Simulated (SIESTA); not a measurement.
# A short convergence ladder for SnSe (P4/nmm, 4 atoms in the cell)

```
CELL_PARAMETERS angstrom
      4.29819     0.00000     0.00000
      0.00000     4.29819     0.00000
      0.00000     0.00000    11.02366
ATOMIC_POSITIONS crystal
  Sn 0.50000 0.00000 0.37223
  Sn 0.00000 0.50000 0.62777
  Se 0.50000 0.00000 0.61604
  Se 0.00000 0.50000 0.38396
```

Base method: LDA PW92, numerical atomic orbitals TZP, PseudoDojo LDA standard norm-conserving potentials (rewritten from UPF to PSML) in SIESTA.

Base settings: XC.functional = LDA; XC.authors = PW92; potentials = PseudoDojo LDA standard; PAO.BasisSize = TZP; PAO.EnergyShift = 0.01 Ry; MeshCutoff = 300 Ry; kgrid.MonkhorstPack = 6 6 3; OccupationFunction = FD; ElectronicTemperature = 580.23 K; MaxSCFIterations = 150.

Core times come from one kind of shared machine, to one figure; runs under 30 s give none. They scatter with the machine's load, so that runs with equal relaxation steps differ and the 6-step run shows less time than the 5-step ones: the count of relaxation steps is the better guide to cost.

**The force threshold of a relaxation**

On SnSe (P4mm, 4 atoms in the cell): one atom moved by 0.15 angstrom.

In this ladder: MD.TypeOfRun = Broyden; MD.Steps = 40.

The mesh stays at the base's, so the ladder's end is converged at best in this setting alone.

Only quantities that move along the ladder and can be compared are tabulated.

| MD.MaxForceTol | free energy less the last step's (meV/atom) | largest force left (eV/Å) | relaxation steps | core time / last (rough) |
|---|---|---|---|---|
| 0.2 eV/Ang | 0.16 | 0.0905 | 5 | 0.5 |
| 0.1 eV/Ang | 0.16 | 0.0905 | 5 | 0.5 |
| 0.05 eV/Ang | 0.06 | 0.0452 | 6 | 0.3 |
| 0.03 eV/Ang | 0.00 | 0.0007 | 10 | 1 |
| 0.02 eV/Ang | 0.00 | 0.0007 | 10 | 0.7 |
| 0.01 eV/Ang | 0.00 | 0.0007 | 10 | 1 |
| 0.005 eV/Ang | 0.00 | 0.0007 | 10 | 0.8 |
| 0.002 eV/Ang | 0.00 | 0.0007 | 10 | 1 |
| 0.001 eV/Ang | 0.00 | 0.0007 | 10 | 1 |

Coarsest MD.MaxForceTol that holds the free energy within 0.1 meV/atom of the last step, with all finer ones: 0.05 eV/Ang, with 6 relaxation steps against the last step's 10; the step before is off by 0.16 meV/atom.

Coarsest MD.MaxForceTol that holds the largest force left within 0.005 eV/Å of the last step, with all finer ones: 0.03 eV/Ang; the step before is off by 0.045 eV/Å.

On the base run: the starting cell comes from a database of computed structures (which also holds hypothetical and non-ambient phases and stackings), without a prior relaxation at this level. Its lattice was rescaled by up to half a per cent. Values carry the incompleteness of an atom-centred basis.
